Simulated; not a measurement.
## Response to strain in AlP

Base system: AlP in the zinc blende structure (space group F-43m, No. 216; a = 5.508 Å). Axes: x, y, z lie along the cube axes.

Strains are applied to the cell and any free atomic positions relax; under biaxial strain the out-of-plane vector relaxes too.

Method: DFT with PBE, PAW potentials and a 420 eV plane-wave cutoff, no spin-orbit coupling.

Candidates:
(a) isotropic strain +1.41 %
(b) biaxial strain −2.27 %, plane normal [001], relaxed out of plane
(c) strain tensor (xx, yy, zz, yz, xz, xy) = (+0.51, −1.18, +3.42, +0.27, +0.52, +0.84) %

Base values:

* **Smallest direct gap**: 3.09 eV

Q: Order them by smallest direct gap, lowest first.

A: (c) strain tensor (xx, yy, zz, yz, xz, xy) = (+0.51, −1.18, +3.42, +0.27, +0.52, +0.84) % (2.69 eV), (a) isotropic strain +1.41 % (2.73 eV), (b) biaxial strain −2.27 %, plane normal [001], relaxed out of plane (3.20 eV)

No phonon test of stability was made.
